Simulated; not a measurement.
# W on a Si site (surface) in a cell of 60 Å² of the (100) surface of silicon (2x1 dimers with OH on every atom; a constructed slab, bottom: dihydride, held)

Method: PBE (plane waves to 420 eV, PAW).

Model: 48-atom slab, 12.6 Å thick at the start with caps and adatoms (thin: gaps and levels are the slab's own), 3x3x1 mesh, Fermi-Dirac 0.01 eV, dipole correction, 8 atoms held, the rest relaxed; symmetry of the start imposed; spin-polarised, ending with about 2.0 μB a cell; orders that need a larger cell were not tried, no spin-orbit, no U.

```json
{
  "formation energy against silicon, bcc W": "324 kJ/mol",
  "change_of_the_step_from_the_bottom_to_the_top_vacuum_level_against_the_clean_slab": "-0.27 eV",
  "energy_released_by_relaxation": "1.06 eV",
  "magnetic_moment_of_the_cell": "2.00 μB",
  "largest_move_of_a_host_atom": "0.85 Å",
  "caution": "the clean host was not checked against rearrangement in a larger or rattled cell",
  "cost": "very roughly 30 core-minutes"
}
```
